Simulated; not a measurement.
## LiNbO3 (space group R-3c, No. 167)

```cif
data_Li6Nb6O18
_chemical_formula_sum 'Li6 Nb6 O18'
_space_group_name_H-M_alt 'R-3c :H'
_space_group_IT_number 167
_space_group_name_Hall '-R 3 2"c'
_cell_length_a 5.22298
_cell_length_b 5.22298
_cell_length_c 13.79502
_cell_angle_alpha 90.000
_cell_angle_beta 90.000
_cell_angle_gamma 120.000
loop_
_atom_site_label
_atom_site_type_symbol
_atom_site_symmetry_multiplicity
_atom_site_Wyckoff_symbol
_atom_site_fract_x
_atom_site_fract_y
_atom_site_fract_z
_atom_site_occupancy
Li1 Li 6 a 0.00000 0.00000 0.25000 1
Nb1 Nb 6 b 0.00000 0.00000 0.00000 1
O1 O 18 e 0.38037 0.38037 0.25000 1
```
(The calculation used a cell of 10 atoms; values per cell refer to that cell.)

All numbers come from PBE, scalar-relativistic without spin-orbit coupling. Settings: 8×8×8 k-points, 0.05 eV Fermi–Dirac smearing.

| Item | Result |
|---|---|
| Volume per atom | 10.86 Å³ |
| Density | 4.52 g/cm³ |
| Band gap | 2.50 eV, indirect, Γ–S₀ (43 % along) → F |
| Lowest conduction-band minima above the VBM | F (1/2, 0, 1/2) 2.50 eV; Γ 2.55 eV |
| Total energy | -1292.918 eV/atom (σ→0; compares only within this code and set-up) |

Stability against distortions was not tested.
